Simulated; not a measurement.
End structure of N on the 1x1 (111) surface of fcc Pt, one in a 2x2 cell, started at the site 'bridge Pt-Pt (span 2.8 Å)':

```xyz
17
Lattice="5.6144 0.0000 0.0000 -2.8072 4.8622 0.0000 0.0000 0.0000 26.0000" Properties=species:S:1:pos:R:3 pbc="T T T"
Pt     0.0000     1.6207     9.5649
Pt    -1.4036     4.0519     9.5649
Pt     2.8072     1.6207     9.5649
Pt     1.4036     4.0519     9.5649
Pt     1.4036     0.8104    11.8668
Pt     0.0000     3.2415    11.8668
Pt     4.2108     0.8104    11.8668
Pt     2.8072     3.2415    11.8668
Pt    -0.0008    -0.0005    14.1335
Pt    -1.4093     2.4279    14.2299
Pt     2.7972    -0.0007    14.1330
Pt     1.3980     2.4228    14.1330
Pt    -0.0491     1.6376    16.5592
Pt    -1.4135     4.0009    16.5592
Pt     2.8347     1.6366    16.5567
Pt     1.3937     4.0462    16.3820
N      1.3932     0.8044    17.5722
```

Slab: 17 atoms, 6.9 Å thick at the start under the adsorbate (thin: gaps and levels are the slab's own); k 6x6x1, smearing 0.1 eV, dipole-corrected; 8 atoms held, the rest relaxed; start symmetry kept, larger cells not searched; no spin, no spin-orbit, no U, no dispersion correction. At the end it is bonded to 3 Pt. In PBE it is, or lies within 0.03 eV of, the lowest of the starts that converged.

A negative adsorption energy means that the adsorbate is more stable on the surface than in its reference.

What change of the step from the bottom to the top vacuum level, against the clean slab does the program with PBE give?

0.088 eV

Estimate the change of the work function that PBE returns for this input.

0.095 eV

What work function of the top face does PBE give?

5.77 eV

Predict the adsorption energy against ½ N2(g) from PBE.

9.5 kcal/mol
